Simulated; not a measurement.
## Migration barriers: Zr-vacancy pair in hcp Ru, neutral cell

Defect: Zr-vacancy pair (Zr on one host Ru site, one Ru site vacant) in hcp Ru, neutral cell. These are PBE, PAW (plane waves to 420 eV) values and carry that method's errors.

36-site cell at the relaxed PBE lattice, a 2×2×2 k-point mesh shifted by half a step along c, smearing 0.10 eV, spin-restricted, no finite-size correction. Energies are static. Forms of the defect that were not tried may lie lower.

Barriers and site energies: single points on a 4×4×4 k-point mesh shifted by half a step along c at the bands' geometries (they differ from the bands' own by up to 0.16 eV, and are uncertain by about as much).

| Route | Start site over the lowest site run (eV) | Hop (Å) | Forward barrier (eV) | Backward barrier (eV) | Neighbours at the start | Neighbours at the saddle | Saddle order | Forward, on the band's own sampling (eV) |
|---|---|---|---|---|---|---|---|---|
| Zr and the vacancy change places (Zr-vacancy distance between ideal sites 2.66 Å throughout) | 0.00 | 2.17 | 0.36 | 0.36 | 2 Ru at 2.66, 2 Ru at 2.69, 2 Ru at 2.77, Ru at 2.82, 2 Ru at 2.85, 2 Ru at 2.88 Å | 4 Ru at 2.53, 4 Ru at 3.05 Å | not checked, on a symmetry element | 0.52 |
| Zr and the vacancy change places (Zr-vacancy distance between ideal sites 2.72 Å throughout) | 0.04 | 2.32 | 0.84 | 0.84 | 2 Ru at 2.67, Ru at 2.72, 3 Ru at 2.74, 2 Ru at 2.80, 2 Ru at 2.82, Ru at 2.95 Å | 3 Ru at 2.53, Ru at 2.61, 4 Ru at 2.95 Å | not checked, on a symmetry element | 0.84 |

Paths come from CI-NEB runs. Of the routes that converged and passed our checks, the lowest saddle point lies 0.36 eV above the lowest of the sites run (Zr and the vacancy change places (Zr-vacancy distance between ideal sites 2.66 Å throughout)); other sites, such as split forms, and other routes may lie lower. A band can be held on a symmetry element, so unchecked saddle points there may be too high.
